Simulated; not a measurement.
# Al2CdS4 under a change: pressure 9 GPa

The parent structure is Al2CdS4 (space group I-4, No. 82; a = 5.521 Å, c = 10.154 Å).

Modification: a hydrostatic pressure of 9 GPa.

Level of theory: PBEsol (PAW, scalar-relativistic without spin-orbit coupling). Γ-centred 9×9×9 mesh, Fermi–Dirac width 0.05 eV.

```csv
quantity,base,changed,shift
volume per atom,22.11 Å³,18.91 Å³,-3.20 Å³
c/a ratio,1.839,1.868,+0.029
shortest interatomic distance,2.261 Å,2.212 Å,-0.049 Å
enthalpy H = E + PV relative to the base's energy,–,+1.14 eV/atom,–
band gap,2.82 eV,2.97 eV,+0.142 eV
gap character,"indirect, k = (0.222, -0.222, 1/3) in the run's primitive reciprocal basis → Γ","indirect, Γ → Γ–M (20 % along)",–
smallest direct gap,2.87 eV,3.05 eV,+0.18 eV
electron mass,"0.36 mₑ along c, 0.23 mₑ across (at Γ)","0.38 mₑ along k, 0.31 mₑ across (off the special points)",–
"valence-band top at Γ (three highest levels, from the VBM)",–,"0.00, 0.00, -0.39 eV",–
```

Load acts through the strain it causes; cell and atoms are relaxed under it. Effective masses come from finite differences of ±0.01 Å⁻¹. Along k means along the line from Γ to the band edge. No phonon test of stability was made. No other phases were tried under pressure.
